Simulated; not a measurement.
## HF on the (0001) surface of alpha quartz (every outer O closed by H; a constructed slab, bottom: O), one in a cell of 22 Å², started at the site 'top H'

Host crystal: alpha quartz, with a band gap (PBE, scalar-relativistic without spin-orbit coupling).

These are PBE with D3(BJ) dispersion (plane waves to 420 eV, PAW) values and carry that method's errors.

Set-up: 23 atoms, 9.4 Å thick at the start with caps and adatoms under the adsorbate (thin: gaps and levels are the slab's own); mesh 5x5x1; 0.01 eV smearing; dipole correction on; 10 atoms held, the rest relaxed; no symmetry held; no spin, no spin-orbit, no U. At the end no host atom lies within bonding distance. In D3-corrected PBE it is, or lies within 0.03 eV of, the lowest of the starts that converged.

The adsorption energy against HF(g) is -0.66 eV, the gap of the slab on its k-mesh comes out as 5.64 eV and the highest filled level below the top vacuum level is 9.09 eV. The change of the step from the bottom to the top vacuum level, against the clean slab is 1.13 eV and the energy released by relaxation comes out as 1.14 eV. The height of the binding atom over the mean of the host atoms within 0.3 Å of the top one is 1.32 Å and the nearest host atoms of the binding atom comes out as H at 1.55 Å, O at 2.46 Å, O at 2.56 Å. The largest move of a host atom is 0.68 Å. The caution comes out as the clean host was not checked against rearrangement in a larger or rattled cell and the note is in the relaxation the adsorbate left its starting site by 0.8 Å. The cost comes out as around 6 core-minutes (rough).

A negative adsorption energy means that the adsorbate is more stable on the surface than in its reference.
